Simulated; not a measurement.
# Response to strain in Na

Take Na in the bcc (W type) structure (space group Im-3m, No. 229; relaxed with 0.1 eV smearing) as the base.

```
CELL_PARAMETERS angstrom
     -2.08673     2.08673     2.08673
      2.08673    -2.08673     2.08673
      2.08673     2.08673    -2.08673
ATOMIC_POSITIONS crystal
  Na 0.00000 0.00000 0.00000
```

Cartesian axes are those of the cell as printed.

Strains are applied to the cell and any free atomic positions relax; under biaxial strain the out-of-plane vector relaxes too.

Method: Kohn–Sham DFT with the PBEsol functional, run with PAW and 420 eV plane waves, scalar-relativistic without spin-orbit coupling.

Notes on the quantities. energy relative to the base: free energy F; in-plane stress: mean in-plane stress (compression positive).

```csv
change,energy relative to the base,in-plane stress,ratio −ε⊥/ε∥
base,0 meV/atom,–,–
"biaxial strain −3.00 %, plane normal [001], relaxed out of plane",(withheld),0.0 GPa,1.97
"biaxial strain −2.50 %, plane normal [001], relaxed out of plane",+0.4 meV/atom,0.0 GPa,(withheld)
"biaxial strain −2.00 %, plane normal [001], relaxed out of plane",+0.3 meV/atom,0.0 GPa,1.86
"biaxial strain −1.00 %, plane normal [001], relaxed out of plane",+0.1 meV/atom,0.0 GPa,1.74
"biaxial strain −0.50 %, plane normal [001], relaxed out of plane",0.0 meV/atom,0.0 GPa,–
"biaxial strain +0.50 %, plane normal [001], relaxed out of plane",0.0 meV/atom,0.0 GPa,–
"biaxial strain +1.00 %, plane normal [001], relaxed out of plane",+0.1 meV/atom,0.0 GPa,1.59
"biaxial strain +2.00 %, plane normal [001], relaxed out of plane",+0.4 meV/atom,-0.1 GPa,1.49
"biaxial strain +3.00 %, plane normal [001], relaxed out of plane",+1.1 meV/atom,(withheld),1.41
```

Fill in the withheld entries from the trend.


- biaxial strain −3.00 %, plane normal [001], relaxed out of plane, energy relative to the base: +0.5 meV/atom
- biaxial strain −2.50 %, plane normal [001], relaxed out of plane, ratio −ε⊥/ε∥: 1.92
- biaxial strain +3.00 %, plane normal [001], relaxed out of plane, in-plane stress: -0.2 GPa

Whether these cells are dynamically stable was not tested.
